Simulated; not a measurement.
A computed series for MgI2: response to strain

The reference is MgI2 in the CdI2 type structure (space group P-3m1, No. 164; layered, stacked along the Cartesian z axis).

```xyz
3
Lattice="4.1244 0.0000 0.0000 -2.0622 3.5718 0.0000 0.0000 0.0000 6.8311" Properties=species:S:1:pos:R:3 pbc="T T T"
Mg     0.0000     0.0000     0.0000
I      0.0000     2.3812     1.6772
I      2.0622     1.1906     5.1540
```

Strains are applied to the cell and any free atomic positions relax.

Method: PBE-D3(BJ)/PAW, spin-orbit coupling left out.

Notes on the quantities. pressure: mean of the normal stresses, compression positive.

```json
[
 {"isotropic strain (%)": "-3", "pressure (GPa)": "2.3"},
 {"isotropic strain (%)": "-2.5", "pressure (GPa)": "?"},
 {"isotropic strain (%)": "-2", "pressure (GPa)": "1.4"},
 {"isotropic strain (%)": "-1.5", "pressure (GPa)": "1.0"},
 {"isotropic strain (%)": "-1", "pressure (GPa)": "0.6"},
 {"isotropic strain (%)": "-0.5", "pressure (GPa)": "0.3"},
 {"isotropic strain (%)": "0", "pressure (GPa)": "0.0"},
 {"isotropic strain (%)": "0.5", "pressure (GPa)": "-0.3"},
 {"isotropic strain (%)": "1", "pressure (GPa)": "-0.5"}
]
```

### Question
Fit P = P₀ − Bδ + Cδ² with δ = (1 + ε)³ − 1 to the rows shown and predict the withheld row.

### Answer
Least squares on the printed values gives P₀ = 0.0 GPa, B = 18.9 GPa (at held cell shape), C = 87.5 GPa (largest residual 0.0 GPa); this predicts 1.8 GPa, and the run gives 1.8 GPa, in agreement.

Stability against distortions was not tested.
